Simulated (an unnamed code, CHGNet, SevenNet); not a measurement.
How well does each level of theory give the enthalpy of formation of CsCl-type CsCl?

Reference value: -2.295 eV/atom (measured, 298 K, copied from a table, unchecked, no zero-point or thermal correction; as tabulated in NASA TM-4513).

| level (code) | value (eV/atom) | difference (eV/atom) |
|---|---|---|
| CHGNet-r²SCAN (CHGNet) | -2.256 | +0.039 |
| SevenNet-0 (SevenNet) | -1.977 | +0.318 |
| SevenNet-l3i5 (SevenNet) | -1.947 | +0.348 |
| LDA (unnamed code) | -2.174 | +0.121 |
| PBE (unnamed code) | -1.963 | +0.332 |
| PBEsol (unnamed code) | -2.008 | +0.287 |
| PBE-D3(BJ) (unnamed code) | -2.112 | +0.183 |
| PBE-D4 (unnamed code) | -2.067 | +0.228 |
| rVV10 (unnamed code) | -2.203 | +0.092 |
| r²SCAN (unnamed code) | -2.248 | +0.047 |
| HSE06 (unnamed code) | -2.059 | +0.236 |
| PBE0 (unnamed code) | -2.078 | +0.217 |

Leaving aside CHGNet-r²SCAN, SevenNet-0, SevenNet-l3i5, which can be fitted to such values or carry a doubt: The best agreement in this table is that of r²SCAN (+0.047 eV/atom). PBE (+0.332 eV/atom) lies farthest from it. Within 0.3 eV/atom: LDA, PBEsol, PBE-D3(BJ), PBE-D4, rVV10, r²SCAN, HSE06, PBE0. The lowest first-principles rung that does so: DFT without exact exchange (LDA, PBEsol, PBE-D3(BJ), PBE-D4, rVV10, r²SCAN). All 9 levels lie above the reference.

The measured value isn't corrected to a static lattice, so vibrations enter the comparison.  Density-functional levels without +SOC have no spin–orbit coupling, which shifts binding energies of heavy elements. CHGNet-r²SCAN, SevenNet-0, SevenNet-l3i5: a reference is a gas molecule, outside the model's training data. HSE06, PBE0: hybrids on metals are sensitive to the k mesh and can open a false gap. Values are at the level's own equilibrium cell; PBE0 at the r²SCAN cell. The unnamed code's density-functional and Hartree–Fock values are scalar-relativistic unless marked +SOC, with PAW data made under PBE.

Machine-learned potentials (CHGNet-r²SCAN, SevenNet-0, SevenNet-l3i5) are trained on DFT data, which may include these solids.

Differences are worked out from the printed values.

The unnamed code is a first-principles code.
